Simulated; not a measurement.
# BeS: energy against volume

BeS (zinc blende, F-43m, 14.425 Å³/atom at rest, cube axes along x, y and z) under an equal strain ε along all three axes. r2SCAN in a plane-wave DFT program (PAW, default set), 500 eV, 12×12×12 Γ-centred mesh, Fermi-Dirac smearing 0.05 eV; ions are relaxed within the symmetry of each cell.

Here V stands for volume and E for E less E0.

| volume (Å³/atom) | E less E0 (meV/atom) | pressure (GPa) |
|---|---|---|
| 13.166 | ? | ? |
| 13.577 | 16.69 | 6.62 |
| 13.786 | 9.25 | 4.81 |
| 13.997 | 4.05 | 3.11 |
| 14.210 | 1.00 | 1.51 |
| 14.425 | 0.00 | 0.00 |
| 14.643 | 0.98 | -1.42 |
| 14.863 | 3.85 | -2.75 |
| 15.084 | 8.54 | -4.01 |
| 15.308 | 14.97 | -5.18 |

### Question
Using the third-order Birch-Murnaghan form, a cubic in V^(-2/3), estimate the missing E at V = 13.166 from the other rows, showing the fit.

### Answer
With u = V^(-2/3) - 0.169, the rows have u = 0.006710, 0.004930, 0.003178, 0.001453, -0.000245, -0.001924, -0.003577, -0.005197, -0.006799. Least squares gives E = 0.019 + 170.08·u + 346660·u² - 263885·u³. Residuals (row less fit): 0.001, -0.001, -0.002, 0.003, 0.002, 0.003, -0.008, 0.005, 0.000; standard error 0.005 (degrees of freedom: 5). Its minimum lies at u = -0.000245, so V0 = (0.168755)^(-3/2) = 14.43. There d²E/du² = 693700 and d³E/du³ = -1583000, so B0 = (4/9) × 14.43^(-7/3) × 693700 × 0.160218 = 97.5 GPa (the last factor turns the table's units into GPa). At the withheld row, u = 0.010348, so E = 0.019 + 170.08 × 0.010348 + 346660 × 0.010348² - 263885 × 0.010348³ = 38.607 meV/atom. The calculation gives 38.63 meV/atom, 0.023 meV/atom above the prediction (0.1 % of the range of E in the table). The row lies outside the fitted rows, so this is an extrapolation. The fitted rows scatter only by rounding.

Other structures, which can take over under pressure, weren't tried. Rows are the converged runs of the series near zero and its far end; series whose fitted rows scatter by over a few per cent of the range, as at a crossing or softening among them, aren't shown in this form.
